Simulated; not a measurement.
```yaml
crystal:
  lattice:
    - [2.48933, 0.00000, 0.00000]
    - [-1.24467, 2.15582, 0.00000]
    - [0.00000, 0.00000, 24.46663]
  atoms:
    - { symbol: Ni, position: [0.00000, 0.00000, 0.00000], spin: 0.7 }
    - { symbol: Ni, position: [0.33333, 0.66667, 0.08314], spin: 0.7 }
    - { symbol: Ni, position: [0.00000, 0.00000, 0.16664], spin: 0.7 }
    - { symbol: Ni, position: [0.33333, 0.66667, 0.25000], spin: 0.7 }
    - { symbol: Ni, position: [0.00000, 0.00000, 0.33336], spin: 0.7 }
    - { symbol: Ni, position: [0.33333, 0.66667, 0.41686], spin: 0.7 }
    - { symbol: Ni, position: [0.00000, 0.00000, 0.50000], spin: 0.7 }
    - { symbol: Ni, position: [0.66667, 0.33333, 0.58314], spin: 0.7 }
    - { symbol: Ni, position: [0.00000, 0.00000, 0.66664], spin: 0.7 }
    - { symbol: Ni, position: [0.66667, 0.33333, 0.75000], spin: 0.7 }
    - { symbol: Ni, position: [0.00000, 0.00000, 0.83336], spin: 0.7 }
    - { symbol: Ni, position: [0.66667, 0.33333, 0.91686], spin: 0.7 }
```

The numbers are results of PBE (plane waves to 420 eV, PAW), not measurements. Scalar-relativistic, without spin–orbit coupling. Its k-point mesh 27×27×4, Fermi–Dirac width 0.1 eV.

Q: This stack holds a planar fault. Which, and at what energy?

A: 2 × I1 fault in 2H of Ni (in a parent form that need not be the stable one; started ferromagnetic), layers chhhhhchhhhh; about -85 mJ/m² each.
